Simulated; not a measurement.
# Pressure series in ZrS2

The reference is ZrS2 in the CdI2 type structure (space group P-3m1, No. 164; a = 3.635 Å, c = 5.720 Å; layered, stacked along the Cartesian z axis).

Cell and atoms are relaxed at each pressure.

Computed with PBE-D3(BJ), no spin-orbit coupling.

Q: Only one of these keeps a band gap. Which?
(A) pressure 30 GPa
(B) pressure 15 GPa
(C) pressure 9 GPa
(D) pressure 22.5 GPa
(E) pressure 0.9 GPa

A: E, pressure 0.9 GPa. Computed: pressure 22.5 GPa: zero; pressure 0.9 GPa: 0.54 eV; pressure 30 GPa: zero; pressure 9 GPa: zero; pressure 15 GPa: zero

A case with no gap was solved on a k-mesh chosen for an insulator, which is coarse for it. Load acts through the strain it causes; cell and atoms are relaxed under it. Stability against distortions was not tested. Competing high-pressure phases were not computed. The final runs are not spin-polarised. The zero or small gap of ZrS2 under pressure 22.5 GPa, ZrS2 under pressure 9 GPa and ZrS2 under pressure 15 GPa can change with the level of theory.
